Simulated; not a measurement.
Unnamed-code run on InAs (R3m, 2 atoms in the cell): self-consistent single point.

Level of theory: LDA (PW92), PAW files made with PBE (plane waves; the unnamed code).

```xyz
2
Lattice="0.0000 3.0209 3.0209 3.0209 0.0000 3.0209 3.0209 3.0209 0.0000" Properties=species:S:1:pos:R:3 pbc="T T T"
In     0.0289     0.0289     0.0289
As     1.5105     1.5105     1.5105
```

Reference input (self-consistent single point, DFT, LDA (PW92), plane waves, PAW files made with PBE): basis.ecutwfc = 30.9 Ry; kpoints.mp_grid.grid = 7 7 7; hamiltonian.xc = lda; hamiltonian.pseudopotentials = {kind: paw} (the program's default PAW files); scf.occupations.method = fermi_dirac; scf.occupations.width = 0.0037 Ry. This run's input differs from it in these lines:

Unnamed-code input:
```diff
@@ -11,3 +11,3 @@
 kpoints:
-  mp_grid: { grid: [7, 7, 7] }
+  mp_grid: { grid: [12, 12, 12] }
 hamiltonian:
@@ -16,3 +16,3 @@
 scf:
-  occupations: { method: fermi_dirac, width: 0.0037 Ry }
+  occupations: { method: methfessel_paxton, width: 0.0007 Ry }
 output:
```

Log, with long lists cut:

```
SCF iter   1: F=—  HF=-10231.417334 eV  |F-HF|=—  |Δ(HF+E_count)|=         —  Δρ=2.77e-2  dr2=3.77e-1  ethr=3.10e-3  ⟨swp⟩=6.0  Hψ=17046  notcnv=0
all-band conjugate gradients solve this SCF's bands
preconditioner: auto → Kerker (q_TF=auto, 2.437 Å⁻¹)
SCF iter   2: F=—  HF=-10231.343579 eV  |F-HF|=—  |Δ(HF+E_count)|=   7.38e-2  S|Δr|=    0.00e0  Δρ=1.77e-2  dr2=1.72e-1  ethr=1.35e-3  ⟨swp⟩=2.0  Hψ=5666  notcnv=0
   [... lines left out ...]
SCF iter   6: F=—  HF=-10231.291750 eV  |F-HF|=—  |Δ(HF+E_count)|=   1.28e-4  S|Δr|=    0.00e0  Δρ=2.12e-4  dr2=2.30e-5  ethr=5.87e-7  ⟨swp⟩=2.0  Hψ=6804  notcnv=0
SCF iter   7: F=—  HF=-10231.291758 eV  |F-HF|=—  |Δ(HF+E_count)|=   8.67e-6  S|Δr|=    0.00e0  Δρ=5.06e-5  dr2=1.22e-6  ethr=8.22e-8  ⟨swp⟩=2.0  Hψ=5868  notcnv=0
SCF iter   8: F=-10231.291759 eV  HF=-10231.291759 eV  |F-HF|=2.98e-9  |Δ(HF+E_count)|=   1.02e-6  S|Δr|=    0.00e0  Δρ=7.17e-6  dr2=3.34e-8  ethr=3.57e-10  ⟨swp⟩=3.0  Hψ=13445  notcnv=0
SCF 1 converged in 8 iterations: F = -10231.291759 eV  dr2 = 3.34e-8
Stability not checked (fill_not_monotonic)
Free energy (F): -10231.291759 eV
Internal energy: -10231.291756 eV  (E = F + TS)
E sigma→0 (E₀):  -10231.291758 eV
Entropy (-TS):   -0.000003 eV (-0.002 meV/atom)
Fermi energy:    7.450693 eV
--- Forces (eV/Å), atoms counted from 1 ---
  atom   1  In    -0.23668041    -0.23668041    -0.23668041
  atom   2  As     0.23668002     0.23668002     0.23668002
--- Stress (GPa, compression-positive) ---
       -0.412042       0.691151       0.691151
        0.691151      -0.412042       0.691151
        0.691151       0.691151      -0.412042
  P = ⅓ Tr σ = -0.4120 GPa (-4.120 kbar)
  The stress holds the Pulay correction. Without it, at fixed plane waves, as pw.x and ABINIT print it: P = -0.4345 GPa
```

The run converged in 8 iterations. Against the reference run the free energy drops by 4.2 meV/atom, the pressure moves little (-0.38 to -0.41 GPa) and the largest force moves little (0.407 to 0.410 eV/Å).

The starting cell has typed, rounded lattice constants, without a prior relaxation at this level. Its lattice was rescaled by up to half a per cent. One atom was moved a little off its site on purpose. The unnamed code's pressure includes its estimate of the finite-basis (Pulay) stress. The run gives no clean gap (levels at the Fermi energy touch, overlap or are partly filled at this smearing), which alone does not show that the compound is a metal.
